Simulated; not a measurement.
Input of the mobility step, PBEsol, finite-displacement electron-phonon coupling, linearised Boltzmann equation, C (Fd-3m). Condition of this run: hydrostatic pressure 10 GPa (the target of the relaxation).

Input:
```
crystal:
  lattice:
    - [0.0, 1.7642938359, 1.7642938359]
    - [1.7642938359, 0.0, 1.7642938359]
    - [1.7642938359, 1.7642938359, 0.0]
  atoms:
    - { symbol: C, position: [0.0, 0.0, 0.0] }
    - { symbol: C, position: [0.25, 0.25, 0.25] }
kpoints:
  mp_grid: { grid: [8, 8, 8] }
hamiltonian:
  xc: pbesol
  pseudopotentials: { kind: paw }
scf:
  occupations: { method: fixed }
phonons:
  supercell: [4, 4, 4]
  carrier_mobility: { temperatures: [150, 200, 250, 300, 350, 400, 500, 600] }
```

An excerpt of its output:

```
--- Carrier mobility (electrons): potentials and phonons of a 4×4×4 supercell ---
  scattering by the run's harmonic phonons alone; scattering by impurities, by other carriers and their screening is left out, and so is spin–orbit coupling
  band edge at 17.9611 eV
  valley at (0.0000 0.3689 0.3689), 6 points alike, 0.00 meV above the edge
  a displaced site's charge and quadrupole, each over the dielectric constant: up to 0.000 e and 0.213 e·Å; the charges' sum missed by 0.133 e
  the run chose the mesh 122×122×122 (1.5 steps from a valley's bottom to the thermal energy of 150 K, as the couplings on a denser one leave too little of the memory); type phonons.carrier_mobility.mesh for another
  mobility, cm²/(V·s), of a tensor a third of its trace; what the velocities' spread within the cells of the mesh adds; mean energy transported, in kT; Lorenz number, in (k/e)²:
           mesh  steps/k_T     T (K)         cm⁻³     solution         MRTA        SERTA  in cells    energy    Lorenz
    122×122×122       1.46    150.00          few     5.5154e3     5.4341e3     5.3081e3    8.03 %     1.941     1.895
    122×122×122       1.68    200.00          few     3.4302e3     3.4115e3     3.3310e3    6.11 %     1.948     1.852
    122×122×122       1.88    250.00          few     2.3422e3     2.3328e3     2.2792e3    4.89 %     1.935     1.740
    122×122×122       2.06    300.00          few     1.6665e3     1.6602e3     1.6245e3    4.06 %     1.910     1.592
    122×122×122       2.22    350.00          few     1.2134e3     1.2088e3     1.1850e3    3.46 %     1.878     1.443
    122×122×122       2.38    400.00          few     9.0024e2     8.9681e2     8.8099e2    3.02 %     1.840     1.313
    122×122×122       2.66    500.00          few     5.2506e2     5.2306e2     5.1587e2    2.45 %     1.763     1.147
    122×122×122       2.91    600.00          few     3.3069e2     3.2951e2     3.2598e2    2.09 %     1.700     1.089
       61×61×61       0.73    150.00          few     6.0280e3     5.9519e3     5.9390e3   31.87 %     1.831     1.880
       61×61×61       0.84    200.00          few     3.6344e3     3.6131e3     3.5975e3   24.78 %     1.870     1.860
       61×61×61       0.94    250.00          few     2.4327e3     2.4217e3     2.4080e3   19.99 %     1.882     1.756
       61×61×61       1.03    300.00          few     1.7079e3     1.7009e3     1.6901e3   16.57 %     1.876     1.606
       61×61×61       1.11    350.00          few     1.2331e3     1.2281e3     1.2201e3   14.09 %     1.856     1.453
       61×61×61       1.19    400.00          few     9.0977e2     9.0610e2     9.0039e2   12.27 %     1.825     1.320
       61×61×61       1.33    500.00          few     5.2747e2     5.2539e2     5.2266e2    9.85 %     1.756     1.150
       61×61×61       1.46    600.00          few     3.3134e2     3.3014e2     3.2881e2    8.36 %     1.696     1.090
  SERTA leaves out what is scattered into a state
  not converged in the mesh: from the mesh of half the divisions the mobility moves by up to 9.30 %; 8.0 % of it stand in the velocities' spread within the cells; MRTA moves by up to 9.53 %; SERTA moves by up to 11.89 % and is not to be used
  the changes of the potential over all sites missed a rigid shift's by 0.00 % (the site terms' by 0.45 %)
  the long waves of the potentials, up to 0.771 1/Å, are read off 3 elongated supercells
  the phonons are corrected at the wavevectors of the elongated supercells: the repeat alone misses a frequency there by up to 2.84 %, and what leaves one of them out by up to 1.70 %
```

Scattering by harmonic phonons alone: no impurities, screening or carrier-carrier scattering, bands fixed at 0 K. From a coarser fine mesh the mobilities move by up to 9.3 % (at 150 K). The mesh was bound by memory.
